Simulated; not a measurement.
Al₄C₃ (R-3m, No. 166) was calculated with PBEsol (plane waves, PAW).

Run with plane-wave cutoff 520 eV, 12×12×12 k mesh, Fermi–Dirac smearing 0.01 eV, scalar-relativistic PAW data made under PBE.

Computed at the level's own relaxed cell.

Task: Give the computed Γ–Γ gap, smallest direct gap on the k points sampled, equilibrium volume per atom, band gap and equilibrium lattice constant a.

Result: 
- Γ–Γ gap: 3.01 eV
- smallest direct gap on the k points sampled: 1.93 eV
- equilibrium volume per atom: 11.48 Å³/atom
- band gap: 1.25 eV (indirect)
- equilibrium lattice constant a: 3.338 Å

Note: the bulk modulus comes from volumes at which shape and atoms were relaxed.
